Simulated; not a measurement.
Structures of equal composition on the (100) surface of rock-salt TiN: W on all Ti sites of the second plane; W on all Ti sites of the top plane. The slabs share one bottom face, and each structure is named by its start. These are constructed structures in small cells; real faces may alloy, dewet or reconstruct in larger ones, and not all known structures of the face are among them. Slabs of about 13 Å with all that they carry, Fermi-Dirac smearing of 0.1 eV. Bottom of the slabs: a bare face, its two planes held. Relaxed from the named starts with such symmetry as they have, on meshes of like density; energies extrapolated to zero smearing; no spin-orbit coupling, no U. Spin-polarised runs, if any, are marked in brackets, and their order is one that fits the cell; the others ran without spin.

Host crystal: rock-salt TiN, a metal or without a clear band gap (PBE).

Calculation: PBE (plane waves to 420 eV, PAW).

Q: Order them by energy per 1x1 cell (lowest first) at the level PBE.

A: W on all Ti sites of the top plane (0.000 eV), W on all Ti sites of the second plane (0.253 eV)
